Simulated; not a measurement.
**Mo, response to strain**

Take Mo in the bcc (W type) structure (space group Im-3m, No. 229; relaxed with 0.1 eV smearing) as the base.

```yaml
crystal:
  lattice:
    - [-1.58057, 1.58057, 1.58057]
    - [1.58057, -1.58057, 1.58057]
    - [1.58057, 1.58057, -1.58057]
  atoms:
    - { symbol: Mo, position: [0.00000, 0.00000, 0.00000] }
```

Cartesian axes are those of the cell as printed.

Strains are applied to the cell and any free atomic positions relax.

Calculations: PBE, PAW, 420 eV (scalar-relativistic without spin-orbit coupling).

Candidates:
(a) strain tensor (xx, yy, zz, yz, xz, xy) = (+0.34, −0.62, +0.03, −1.55, −0.30, +0.49) %
(b) uniaxial strain ε_xx = −4.09 %
(c) isotropic strain +3.71 %
(d) strain tensor (xx, yy, zz, yz, xz, xy) = (+1.61, +1.82, +0.17, −0.36, +1.43, +1.40) %
(e) uniaxial strain ε_xx = −0.72 %

Notes on the quantities. energy relative to the base: free energy F.

Task: Order them by energy relative to the base, lowest first.

Result: (e) uniaxial strain ε_xx = −0.72 % (+1.2 meV/atom), (a) strain tensor (xx, yy, zz, yz, xz, xy) = (+0.34, −0.62, +0.03, −1.55, −0.30, +0.49) % (+6.1 meV/atom), (d) strain tensor (xx, yy, zz, yz, xz, xy) = (+1.61, +1.82, +0.17, −0.36, +1.43, +1.40) % (+25 meV/atom), (b) uniaxial strain ε_xx = −4.09 % (+41 meV/atom), (c) isotropic strain +3.71 % (+141 meV/atom)

Whether these cells are dynamically stable was not tested. The final runs are not spin-polarised.
